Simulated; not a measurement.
Functionals compared on the (111)A surface of zinc-blende InP, In-terminated, H on every top atom (bottom of the slab: 3 H on 4 bottom sites), in the program (plane waves, PAW). The structure was relaxed with PBE; the other rows are single points on it. Cutoff 420 eV (500 eV for r2SCAN).

Model: 39-atom slab, 14.4 Å thick at the start with caps and adatoms, 3x3x1 mesh, Fermi-Dirac 0.025 eV, dipole correction, 8 atoms held, the rest relaxed; start symmetry kept, larger cells not searched; spin-polarised, no spin-orbit, no U. The slab shows no gap on its mesh. The starting moment vanished. It is one candidate, not shown to be the stable structure of the face. These notes are the PBE run's. r2SCAN: The program's check for a lower electronic state was not made.

| functional | work function of the top face (eV) | rough cost of the single point |
|---|---|---|
| PBE | 6.27 | – |
| r2SCAN | ? | about 17 core-minutes (a rough figure) |

Problem. Fill in the missing entries.

Solution. 
- r2SCAN, work function of the top face (eV): 6.54

The program is a code for electronic structure.
